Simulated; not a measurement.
## Relaxation of the atoms of CdI2 (P-3m1, 12 atoms in the cell) at several settings

```
CdI2
1.0
    4.35052     0.00000     0.00000
   -2.17526     3.76766     0.00000
    0.00000     0.00000    29.54359
Cd I
4 8
Cartesian
  0.00000   0.00000   0.00000
  2.17526   1.25589  22.15622
  0.00000   2.51178   7.38738
  0.00000   0.00000  14.77180
  0.00000   0.00000   9.13399
  0.00000   0.00000  20.40960
  2.17526   1.25589  13.03168
  0.00000   2.51178  16.51192
  0.00000   2.51178  23.90461
  2.17526   1.25589   5.63899
  2.17526   1.25589  27.80348
  0.00000   2.51178   1.74012
```

Base: revPBE, PAW files made with PBE. Its settings: basis.ecutwfc = 30.9 Ry; kpoints.mp_grid.grid = 5 5 1; hamiltonian.xc = revpbe; hamiltonian.pseudopotentials = {kind: paw} (the program's default PAW files); scf.occupations.method = fermi_dirac; scf.occupations.width = 0.0015 Ry. Starting volume 40.35 Å³ per atom.

Each line gives the change from the base single point and the result:

- atoms moved at random; scf.convergence.dr2_threshold: default (1e-07 eV) → 0.001 eV; relax: default → atoms; relax.f_tol: default → 0.03 eV/Å: pressure 0.79 GPa; largest force (vector length) 0.013 eV/Å; relaxation steps 3; free energy against the base single point -0.5 meV/atom.
- relax: default → atoms: pressure 0.80 GPa; relaxation steps 4; free energy against the base single point -0.5 meV/atom.
- atoms moved at random; relax: default → atoms; relax.f_tol: default → 0.03 eV/Å: pressure 0.79 GPa; largest force (vector length) 0.013 eV/Å; relaxation steps 4; free energy against the base single point -0.5 meV/atom.

The starting cell comes from a database of computed structures (which also holds hypothetical and non-ambient phases and stackings), without a prior relaxation at this level. Its lattice was rescaled by a random factor within 2.5 % of one. The program's pressure includes its estimate of the finite-basis (Pulay) stress.

Keys are those of the program.
